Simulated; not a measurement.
Starting geometry of a relaxation of a model of amorphous Si$_{23}$O$_{48}$AlH, as a machine-learned potential (CHGNet) left it. It is a model cell: composition and starting density were chosen by hand, and all elements were melted together.

```yaml
crystal:
  lattice:
    - [10.27373, 0.00000, 0.00000]
    - [0.00000, 10.27373, 0.00000]
    - [0.00000, 0.00000, 10.27373]
  atoms:
    - { symbol: Si, position: [0.70108, 0.67843, 0.78223] }
    - { symbol: Si, position: [0.58398, 0.67406, 0.25644] }
    - { symbol: Si, position: [0.59186, 0.14657, 0.63903] }
    - { symbol: Si, position: [0.99152, 0.96697, 0.27516] }
    - { symbol: Si, position: [0.50354, 0.71608, 0.00146] }
    - { symbol: Si, position: [0.88417, 0.69103, 0.18208] }
    - { symbol: Si, position: [0.83603, 0.31314, 0.99283] }
    - { symbol: Si, position: [0.49677, 0.31880, 0.42222] }
    - { symbol: Si, position: [0.76890, 0.44896, 0.46217] }
    - { symbol: Si, position: [0.70471, 0.73403, 0.50505] }
    - { symbol: Si, position: [0.19726, 0.20716, 0.84260] }
    - { symbol: Si, position: [0.29889, 0.41685, 0.81979] }
    - { symbol: Si, position: [0.23324, 0.28553, 0.33256] }
    - { symbol: Si, position: [0.96946, 0.42636, 0.24617] }
    - { symbol: Si, position: [0.24649, 0.00872, 0.42037] }
    - { symbol: Si, position: [0.54012, 0.41592, 0.97224] }
    - { symbol: Si, position: [0.95239, 0.77837, 0.90032] }
    - { symbol: Si, position: [0.75688, 0.00181, 0.42461] }
    - { symbol: Si, position: [0.35075, 0.97992, 0.70915] }
    - { symbol: Si, position: [0.76000, 0.37453, 0.74200] }
    - { symbol: Si, position: [0.25910, 0.72306, 0.84598] }
    - { symbol: Si, position: [0.96645, 0.06659, 0.99324] }
    - { symbol: Si, position: [0.44065, 0.20357, 0.16151] }
    - { symbol: O, position: [0.48865, 0.23221, 0.55353] }
    - { symbol: O, position: [0.53549, 0.56496, 0.02198] }
    - { symbol: O, position: [0.53009, 0.23315, 0.29367] }
    - { symbol: O, position: [0.85353, 0.72587, 0.78694] }
    - { symbol: O, position: [0.89232, 0.05804, 0.36082] }
    - { symbol: O, position: [0.48086, 0.06244, 0.10684] }
    - { symbol: O, position: [0.83635, 0.15577, 0.01332] }
    - { symbol: O, position: [0.03063, 0.03632, 0.13603] }
    - { symbol: O, position: [0.46765, 0.56834, 0.25057] }
    - { symbol: O, position: [0.61156, 0.42800, 0.44201] }
    - { symbol: O, position: [0.34872, 0.73699, 0.97869] }
    - { symbol: O, position: [0.28718, 0.21580, 0.20133] }
    - { symbol: O, position: [0.23662, 0.32979, 0.94340] }
    - { symbol: O, position: [0.91335, 0.83254, 0.24199] }
    - { symbol: O, position: [0.34873, 0.38001, 0.39893] }
    - { symbol: O, position: [0.53229, 0.79051, 0.14737] }
    - { symbol: O, position: [0.27206, 0.97901, 0.57345] }
    - { symbol: O, position: [0.91198, 0.69287, 0.02674] }
    - { symbol: O, position: [0.92421, 0.93182, 0.92242] }
    - { symbol: O, position: [0.79372, 0.60542, 0.47638] }
    - { symbol: O, position: [0.28700, 0.07816, 0.81757] }
    - { symbol: O, position: [0.61254, 0.75638, 0.89293] }
    - { symbol: O, position: [0.37110, 0.96258, 0.33712] }
    - { symbol: O, position: [0.33296, 0.82654, 0.75162] }
    - { symbol: O, position: [0.58429, 0.73763, 0.40035] }
    - { symbol: O, position: [0.50491, 0.02609, 0.69907] }
    - { symbol: O, position: [0.20395, 0.16366, 0.42772] }
    - { symbol: O, position: [0.10675, 0.75993, 0.86766] }
    - { symbol: O, position: [0.79431, 0.86213, 0.49487] }
    - { symbol: O, position: [0.11976, 0.93210, 0.36027] }
    - { symbol: O, position: [0.66032, 0.24755, 0.74454] }
    - { symbol: O, position: [0.06146, 0.14663, 0.89440] }
    - { symbol: O, position: [0.65251, 0.97840, 0.31169] }
    - { symbol: O, position: [0.93307, 0.37818, 0.09936] }
    - { symbol: O, position: [0.70737, 0.09464, 0.54394] }
    - { symbol: O, position: [0.26010, 0.56991, 0.79927] }
    - { symbol: O, position: [0.22635, 0.31232, 0.71624] }
    - { symbol: O, position: [0.98187, 0.58458, 0.24554] }
    - { symbol: O, position: [0.63572, 0.72432, 0.64637] }
    - { symbol: O, position: [0.88007, 0.35020, 0.84348] }
    - { symbol: O, position: [0.10608, 0.37135, 0.30047] }
    - { symbol: O, position: [0.81974, 0.38263, 0.59622] }
    - { symbol: O, position: [0.73206, 0.64482, 0.20728] }
    - { symbol: O, position: [0.69545, 0.51798, 0.78285] }
    - { symbol: O, position: [0.45991, 0.32381, 0.06637] }
    - { symbol: O, position: [0.45905, 0.41270, 0.83277] }
    - { symbol: O, position: [0.68848, 0.36777, 0.99901] }
    - { symbol: O, position: [0.84976, 0.38576, 0.34272] }
    - { symbol: Al, position: [0.50566, 0.95517, 0.23588] }
    - { symbol: H, position: [0.42448, 0.53780, 0.32961] }
```

Computed with PBE, scalar-relativistic without spin-orbit coupling (plane waves to 420 eV, PAW). Sampling: the zone centre alone; Fermi-Dirac width 0.02 eV; no spin polarisation. The cell is held.

Bonds are counted up to Si-Si 2.60 Å, Si-O 1.90 Å, Si-Al 2.55 Å, Si-H 1.70 Å, O-O 1.58 Å, O-Al 2.24 Å, O-H 1.16 Å, Al-Al 2.66 Å, Al-H 1.82 Å, H-H 0.90 Å. Two cations that share two anions don't count as bonded, nor two that share one unless they lie closer than Si-Si 2.38 Å, Si-Al 2.48 Å, Al-Al 2.59 Å.

Problem. What does the relaxation do?

Solution. The energy falls by 1 meV/atom in 16 steps, and the largest force component goes from 0.51 to 0.022 eV/Å. The run converged. Stress components of up to 2.6 GPa stay. Mean coordination at one set of cut-offs (metal atoms count anions alone where O, N, F or Cl are present): Si 4.00 to 4.00, O 2.02 to 2.02, Al 4.00 to 4.00, H 1.00 to 1.00.

Problem. Which 12 atoms move most, and how (Å, apart from the cell's own change and a common shift)?

Solution. 
| atom | dx | dy | dz |
|---|---|---|---|
| H73 | -0.01 | 0.25 | 0.06 |
| O68 | -0.08 | 0.18 | 0.16 |
| O64 | -0.16 | -0.08 | 0.15 |
| O71 | -0.17 | 0.02 | -0.03 |
| O33 | -0.10 | 0.01 | 0.14 |
| O56 | 0.08 | 0.06 | -0.13 |
| O29 | -0.08 | 0.14 | -0.02 |
| O58 | -0.02 | 0.09 | -0.13 |
| Si23 | -0.09 | 0.11 | 0.06 |
| O25 | 0.14 | 0.03 | 0.04 |
| O35 | -0.10 | 0.09 | 0.04 |
| O70 | -0.05 | -0.13 | 0.00 |
